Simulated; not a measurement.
The parent structure is MoP (space group P-6m2, No. 187; relaxed with 0.1 eV smearing).

```xyz
2
Lattice="3.2422 0.0000 0.0000 -1.6211 2.8078 0.0000 0.0000 0.0000 3.1942" Properties=species:S:1:pos:R:3 pbc="T T T"
Mo     0.0000     0.0000     0.0000
P      1.6211     0.9359     1.5971
```

Cartesian axes are those of the cell as printed.

Method: Kohn–Sham DFT with the PBE functional, run with PAW and 420 eV plane waves, scalar-relativistic without spin-orbit coupling.

Base values:

- Pressure: 0.0 GPa
- Shortest interatomic distance: 2.461 Å

Modification: strain tensor (xx, yy, zz, yz, xz, xy) = (+0.50, +2.13, −1.32, +1.20, −1.12, −0.13) %, atoms relaxed at fixed cell.

Question: What does the calculation give for the pressure after the change?

Answer: The pressure (mean of the normal stresses, compression positive) goes from zero to -1.4 GPa.

Question: Estimate the effect on the energy relative to the base.

Answer: The energy rises by 15 meV/atom.

Question: Predict the new shortest interatomic distance.

Answer: The shortest interatomic distance decreases by 0.033 Å, from 2.461 Å to 2.428 Å.

Whether these cells are dynamically stable was not tested. All final runs are without spin polarisation. An odd electron count without spin: MoP.
